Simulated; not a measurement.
Migration barriers: interstitial H in Ta3N5 (Cmcm), charge state +1

Consider interstitial H in Ta3N5 (Cmcm), charge state +1. Level of theory: PBE, PAW (plane waves to 420 eV).

Cell of 96 host sites held at the relaxed PBE lattice; the Γ point alone; Fermi-Dirac width 0.01 eV, spin-restricted; finite-size errors left in. No zero-point or tunnelling terms. Spin-orbit coupling is left out. The charge state is imposed; whether it is stable for some Fermi level was not computed. Sites that were not tried may lie lower.

Barriers: single points on a 2×2×2 k-point mesh shifted by half a step at the bands' geometries (they differ from the bands' own by up to 0.07 eV, and are uncertain by about as much).

| Route | Start site over the lowest site run (eV) | Hop (Å) | Forward barrier (eV) | Backward barrier (eV) | Neighbours at the start | Neighbours at the saddle | Saddle order | Forward, on the band's own sampling (eV) |
|---|---|---|---|---|---|---|---|---|
| several atoms move together, H the farthest | 0.00 | 1.26 | 1.12 | 0.70 | N at 1.04 Å | N at 1.34, N at 1.39; Ta at 2.02 Å | not checked | 1.10 |
| several atoms move together, H the farthest | 0.00 | 1.48 | 1.16 | 0.59 | N at 1.04 Å | N at 1.33, N at 1.40; Ta at 2.03 Å | not checked | 1.14 |

Paths come from CI-NEB runs.   A further band (several atoms move together, H the farthest, 2.20 Å) gave 1.10 eV forward on its own sampling, 1.10 eV above the lowest site run, but the program raised a warning about an end point of the band, so it is not taken as a result. One more band, between the two higher sites, gave 0.17 eV forward and 0.04 eV backward on its own sampling; it is left out of the table, since its backward barrier is smaller than the uncertainty.
